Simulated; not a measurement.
Short convergence ladders for Ag (Fm-3m, 1 atom in the cell)

```xyz
1
Lattice="0.0000 2.0552 2.0552 2.0552 0.0000 2.0552 2.0552 2.0552 0.0000" Properties=species:S:1:pos:R:3 pbc="T T T"
Ag     0.0000     0.0000     0.0000
```

Base method: PBE (plane waves, PAW).

Base settings: basis.ecutwfc = 420 eV; kpoints.mp_grid.grid = 14 14 14; hamiltonian.xc = pbe; hamiltonian.pseudopotentials = {kind: paw} (the program's default PAW files); scf.occupations.method = fermi_dirac; scf.occupations.width = 0.1 eV.

The count of work is k-points × plane waves × bands × iterations; it is no time. Core times come from one kind of shared machine, to one figure; runs under 30 s give none.

**The q mesh of the phonons**

In this ladder: kpoints.mp_grid.grid = 12 12 12; phonons.method = dfpt.

Only quantities that move along the ladder and can be compared are tabulated.

Thermal sums run over frequencies interpolated from this q mesh.

```tsv
phonons.qmesh	vibrational free energy at 300 K (meV/atom)	core time / last (rough)
2 2 2	-52.61	–
3 3 3	-53.45	0.2
4 4 4	-53.85	0.3
6 6 6	-53.73	1
```

Coarsest phonons.qmesh that holds the vibrational free energy at 300 K within 1 meV/atom of the last step, with all finer ones: 3 3 3, at about 0.2 of the last step's time; the step before is off by 1.1 meV/atom.

**The size of a vacancy's supercell**

On Ag (Fm-3m, 4 atoms in the cell), and larger cells.

Steps: 2 x 2 x 1 supercell, one Ag atom taken out, nothing relaxed; 2 x 2 x 2 supercell, one Ag atom taken out, nothing relaxed; and so on, with the mesh thinned in proportion.

Only quantities that move along the ladder and can be compared are tabulated.

```tsv
atoms	unrelaxed vacancy energy (eV)	count of work / last
4	0.616	0.28
8	0.626	0.18
12	0.719	1.4
27	0.665	1.0
```

Smallest size that holds the unrelaxed vacancy energy within 0.02 eV: not settled: the last two steps still differ by 0.054 eV, over half the tolerance, so the ladder does not show it.

On the base run: the starting cell has typed, rounded lattice constants, without a prior relaxation at this level. Its lattice was rescaled by up to half a per cent.

Left out of this page: 1 run of the series outside the window shown, repeating another row's setting, or not comparable; 1 run of the series stopped by limits of time or memory.

Keys are those of the program.
